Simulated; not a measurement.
Start of a relaxation of (PbSe)7/(PbTe)7 rock salt (110) superlattice on PbTe:

```
CELL_PARAMETERS angstrom
      4.64529     0.00000     0.00000
      0.00000     6.56870     0.00000
      0.00000     0.00000    31.04235
ATOMIC_POSITIONS crystal
  Pb 0.00000 0.00000 0.00000
  Se 0.00000 0.50000 0.00000
  Pb 0.50000 0.50000 0.06804
  Se 0.50000 0.00000 0.06804
  Pb 0.00000 0.00000 0.13607
  Se 0.00000 0.50000 0.13607
  Pb 0.50000 0.50000 0.20411
  Se 0.50000 0.00000 0.20411
  Pb 0.00000 0.00000 0.27214
  Se 0.00000 0.50000 0.27214
  Pb 0.50000 0.50000 0.34018
  Se 0.50000 0.00000 0.34018
  Pb 0.00000 0.00000 0.40821
  Se 0.00000 0.50000 0.40821
  Pb 0.50000 0.50000 0.47964
  Te 0.50000 0.00000 0.47964
  Pb 0.00000 0.00000 0.55446
  Te 0.00000 0.50000 0.55446
  Pb 0.50000 0.50000 0.62928
  Te 0.50000 0.00000 0.62928
  Pb 0.00000 0.00000 0.70411
  Te 0.00000 0.50000 0.70411
  Pb 0.50000 0.50000 0.77893
  Te 0.50000 0.00000 0.77893
  Pb 0.00000 0.00000 0.85375
  Te 0.00000 0.50000 0.85375
  Pb 0.50000 0.50000 0.92857
  Te 0.50000 0.00000 0.92857
```

These are PBE (plane waves to 420 eV, PAW) values and carry that method's errors. Scalar-relativistic, without spin–orbit coupling. Its k-point mesh 7×5×1, Fermi–Dirac width 0.01 eV.

Held fixed: cell quantities a, b, angles; free forces relaxed under 0.02 eV/Å.

Question: What does it relax into, and how much energy is released?

Answer: The energy falls by 0.050 eV, and the end has space group Pmmm, which the start had and the run cannot lower.

```
CELL_PARAMETERS angstrom
      4.64529     0.00000     0.00000
      0.00000     6.56870     0.00000
      0.00000     0.00000    31.06330
ATOMIC_POSITIONS crystal
  Pb 0.00000 0.00000 0.00180
  Se 0.00000 0.50000 0.99909
  Pb 0.50000 0.50000 0.06739
  Se 0.50000 0.00000 0.06849
  Pb 0.00000 0.00000 0.13640
  Se 0.00000 0.50000 0.13580
  Pb 0.50000 0.50000 0.20411
  Se 0.50000 0.00000 0.20411
  Pb 0.00000 0.00000 0.27181
  Se 0.00000 0.50000 0.27241
  Pb 0.50000 0.50000 0.34083
  Se 0.50000 0.00000 0.33972
  Pb 0.00000 0.00000 0.40641
  Se 0.00000 0.50000 0.40912
  Pb 0.50000 0.50000 0.47771
  Te 0.50000 0.00000 0.48099
  Pb 0.00000 0.00000 0.55522
  Te 0.00000 0.50000 0.55361
  Pb 0.50000 0.50000 0.62888
  Te 0.50000 0.00000 0.62965
  Pb 0.00000 0.00000 0.70411
  Te 0.00000 0.50000 0.70411
  Pb 0.50000 0.50000 0.77933
  Te 0.50000 0.00000 0.77856
  Pb 0.00000 0.00000 0.85299
  Te 0.00000 0.50000 0.85461
  Pb 0.50000 0.50000 0.93051
  Te 0.50000 0.00000 0.92722
```
